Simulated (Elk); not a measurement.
```xyz
2
Lattice="0.0000 2.0852 2.0852 2.0852 0.0000 2.0852 2.0852 2.0852 0.0000" Properties=species:S:1:pos:R:3 pbc="T T T"
V      0.0000     0.0000     0.0000
N      2.0852     2.0852     2.0852
```

Level of theory: PBE+U, all-electron FP-LAPW, Elk's shipped species files, default APW+lo basis in Elk.

The set-up and first iterations of an Elk log for VN (Fm-3m, 2 atoms in the cell):

```
│ Elk code version 10.2.4 │

All units are atomic (Hartree, Bohr, etc.)

│ Ground-state run starting from atomic densities │

Lattice vectors :
   0.000000000       3.940366208       3.940366208
   3.940366208       0.000000000       3.940366208
   3.940366208       3.940366208       0.000000000

Unit cell volume      :    122.3600804
Brillouin zone volume :    2.027215189

Muffin-tin inner radius fraction :   0.1000000000E-01

Nuclei treated as point charges

Species :    1 (V)
 parameters loaded from : V.in
 name : vanadium
 nuclear charge    :   -23.00000000
 electronic charge :    23.00000000
 atomic mass :    92860.67375
 muffin-tin radius :    2.112000000
 number of radial points in muffin-tin :    497
 atomic positions (lattice), magnetic fields (Cartesian) :
   1 :   0.00000000  0.00000000  0.00000000    0.00000000  0.00000000  0.00000000

Species :    2 (N)
 parameters loaded from : N.in
 name : nitrogen
   [... lines left out ...]
Maximum |G| for potential and density :    12.00000000
 potential will be trimmed for |G| > 2 gkmax
Constant for pseudocharge density :    6
Radial integration step length :    4

G-vector grid sizes :     24    24    24
Number of G-vectors :     3527

Maximum angular momentum used for
 APW functions                      :    8
 outer part of muffin-tin           :    6
 inner part of muffin-tin           :    1

Total nuclear charge    :   -30.00000000
Total core charge       :    12.00000000
Total valence charge    :    18.00000000
Total excess charge     :    0.000000000
Total electronic charge :    30.00000000

Effective Wigner radius, rₛ :   0.9911589263

Number of empty states         :    8
Total number of valence states :   17
Total number of core states    :   12

Total number of local-orbitals :   18

Exchange-correlation functional :     20     0     0
 Perdew-Burke-Ernzerhof, Phys. Rev. Lett. 77, 3865 (1996)
 gradient requirement :    1
 generalised gradient approximation (GGA)

DFT+U calculation
 fully localised limit (FLL)
 see Phys. Rev. B 52, R5467 (1995)
 species :    1 (V), l =  2, U =   0.22049600, J =   0.00000000

Smearing type :    0
 Gaussian
Smearing width :   0.7349860000E-02
Effective electronic temperature (K) :    2320.902224

Mixing type :    3
 Broyden mixing, J. Phys. A: Math. Gen. 17, L317 (1984)

Kohn-Sham potential initialised from atomic data
│ Self-consistent loop started │
│ Loop number : 1 │
 total energy                :     -1001.11045786
│ Loop number : 2 │
 total energy                :     -999.780652432
RMS change in Kohn-Sham potential (target) :    1.970456037     (  0.1000000000E-05)
Absolute change in total energy (target)   :    1.329805428     (  0.1000000000E-03)
│ Loop number : 3 │
 total energy                :     -999.965396636
RMS change in Kohn-Sham potential (target) :    1.973999857     (  0.1000000000E-05)
Absolute change in total energy (target)   :   0.1477071526     (  0.1000000000E-03)
│ Loop number : 4 │
 total energy                :     -1000.01636967
RMS change in Kohn-Sham potential (target) :    1.974161279     (  0.1000000000E-05)
Absolute change in total energy (target)   :   0.1404624780E-01 (  0.1000000000E-03)
│ Loop number : 5 │
 total energy                :     -1001.15792333
RMS change in Kohn-Sham potential (target) :    1.948225534     (  0.1000000000E-05)
Absolute change in total energy (target)   :    1.145065216     (  0.1000000000E-03)
│ Loop number : 6 │
 total energy                :     -1010.08706283
RMS change in Kohn-Sham potential (target) :    1.727553268     (  0.1000000000E-05)
Absolute change in total energy (target)   :    9.215405804     (  0.1000000000E-03)
│ Loop number : 7 │
 total energy                :     -1096.93729283
RMS change in Kohn-Sham potential (target) :    4.796933802     (  0.1000000000E-05)
   [... lines left out ...]
```

Question: Will this run converge, and how will it end?

Answer: The run converged in 26 iterations. Its thresholds were met; that alone does not show that basis and mesh suffice. It ends on: total energy -27321.4480 eV; Fermi level (on the code's own zero) 12.90 eV; Hubbard energy 1.037 eV. The log goes on:

```
Absolute change in total energy (target)   :   0.1648386452     (  0.1000000000E-03)
│ Loop number : 18 │
 total energy                :     -1004.03000904
   [... lines left out ...]
 total energy                :     -1004.04458662
RMS change in Kohn-Sham potential (target) :   0.8924832691E-05 (  0.1000000000E-05)
Absolute change in total energy (target)   :   0.2965807562E-03 (  0.1000000000E-03)
│ Loop number : 24 │
 total energy                :     -1004.04455360
RMS change in Kohn-Sham potential (target) :   0.7903943187E-05 (  0.1000000000E-05)
Absolute change in total energy (target)   :   0.1071711006E-03 (  0.1000000000E-03)
│ Loop number : 25 │
 total energy                :     -1004.04467379
RMS change in Kohn-Sham potential (target) :   0.6790572549E-06 (  0.1000000000E-05)
Absolute change in total energy (target)   :   0.9340461679E-04 (  0.1000000000E-03)
Convergence targets achieved

│ Loop number : 26 │

Energies :
 Fermi                       :     0.474096113388
 DFT+U                       :     0.381185801234E-01
 total energy                :     -1004.04469314

Density of states at Fermi energy :    46.64854673
 (states/Hartree/unit cell)

Estimated indirect band gap :   0.2108146324E-02
 from k-point     21 to k-point     15
Estimated direct band gap   :   0.1094415808E-01
 at k-point      9

Charges :
 core                        :    12.00000000
 valence                     :    18.00000000
 interstitial                :    3.135320425
 muffin-tins (core leakage)
  species :    1 (V)
   atom    1                 :    20.89629211     (  0.3342959687E-08)
  species :    2 (N)
   atom    1                 :    5.968387469     (  0.1802021220E-05)
 total in muffin-tins        :    26.86467958
 total calculated charge     :    30.00428920
 total charge                :    30.00000000
 error                       :   0.4289197780E-02

│ Self-consistent loop stopped │
```

The starting cell comes from a database of computed structures (which also holds hypothetical and non-ambient phases and stackings), without a prior relaxation at this level. Its lattice was rescaled by a random factor within 2.5 % of one. Spin polarisation is off, so a magnetic state, if there is one, cannot be reached. The U value is a test value, and with U on an open shell several self-consistent states can exist. Values depend on the basis (sphere radii, cutoffs, local orbitals), which need not be converged. The log's line on a gap gives a spacing of levels on this mesh, which the program prints for metals too.

The run was DFT, PBE+U, all-electron FP-LAPW, Elk's shipped species files, default APW+lo basis. Main settings of its input:

xctype: 20
stype: 0
swidth: 0.00734986 Ha
dft+u: [[1, 1], [1, 2, 0.220496, 0.0]] Ha
ngridk: 11 11 11
rmtscf: 0.88
maxscl: 100
